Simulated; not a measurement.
A computed series for CrB4: response to strain

Start from CrB4 (space group Immm, No. 71; a = 2.830 Å, b = 4.708 Å, c = 5.463 Å; non-magnetic). Axes: x, y, z lie along a, b, c of the conventional cell.

Strains are applied to the cell and any free atomic positions relax; under biaxial strain the out-of-plane vector relaxes too; under stress the whole cell relaxes.

Level of theory: PBEsol (plane waves to 420 eV, PAW, without spin-orbit coupling).

Candidates:
(a) strain tensor (xx, yy, zz, yz, xz, xy) = (−0.20, −1.60, +0.08, +1.11, −1.04, +1.00) %
(b) uniaxial stress, 2 GPa compression along x
(c) uniaxial strain ε_yy = −3.99 %
(d) biaxial strain −0.85 %, plane normal [001], relaxed out of plane

Notes on the quantities. energy relative to the base: free energy F.

Order them by energy relative to the base, highest first.

(c) uniaxial strain ε_yy = −3.99 % (+24 meV/atom), (a) strain tensor (xx, yy, zz, yz, xz, xy) = (−0.20, −1.60, +0.08, +1.11, −1.04, +1.00) % (+12 meV/atom), (d) biaxial strain −0.85 %, plane normal [001], relaxed out of plane (+2.3 meV/atom), (b) uniaxial stress, 2 GPa compression along x (+0.2 meV/atom)

Without a gap, meshes like the base's 13×13×13 leave anisotropic stresses uncertain by several tenths of a GPa, and small strain energies with them. Beyond what the load breaks, stability against distortions was not tested. Seeded moments were not kept for the base. The final runs are not spin-polarised.

The program is a first-principles code.
